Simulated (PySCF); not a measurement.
PySCF 2.14.0, TPSSH/def2-svp, df: Al(H)(OH)2(OMe2) (COC.[OH][AlH][OH]), 15 atoms. The geometry is a generated start, not checked to be a minimum at this level.

- task: energy
- method: tpssh
- basis: def2-svp
- two-electron scheme: density fitting
- mol.max_memory: 3000 MB
- mf.max_cycle: 100
- mf.init_guess: minao (default)
- mf.DIIS: CDIIS (default)
- mf.diis_space: 8 (default)
- mf.conv_tol: 1e-09 (default)
- mf.grids.level: 3 (default)
- basis functions: 133
- grid points: 177936

```xyz
15

Al    -0.5762    -1.2265     0.7614
H      0.4039    -2.3339     0.4190
O     -0.3964    -0.5664     2.2732
H     -0.2772    -0.3392     3.1795
O     -2.0346    -1.3245    -0.0207
H     -2.8623    -1.5179    -0.4321
C      1.4143     0.0443    -1.1323
O      0.2841     0.2006    -0.3188
C     -0.1712     1.5235    -0.2071
H      2.2695     0.6006    -0.7290
H      1.6402    -1.0209    -1.1352
H      1.2096     0.3834    -2.1555
H     -0.4445     1.9291    -1.1883
H      0.5910     2.1648     0.2510
H     -1.0502     1.4830     0.4349
```

One run each on 2 threads, 1 BLAS thread. Values of level_shift (Hartree) tried: 0 (default), 0.1, 0.3, 1.

Problem. How does the count of Fock builds change with level_shift (Hartree), and where is it least?

Solution. Fewest Fock builds, within one of each other: 0 (default) with 12, 0.1 with 12. The count rises to 32 at 1. All converge to one solution.

| level_shift (Hartree) | Fock builds | end |
|---|---|---|
| 0 (default) | 12 | same solution |
| 0.1 | 12 | same solution |
| 0.3 | 15 | same solution |
| 1 | 32 | same solution |
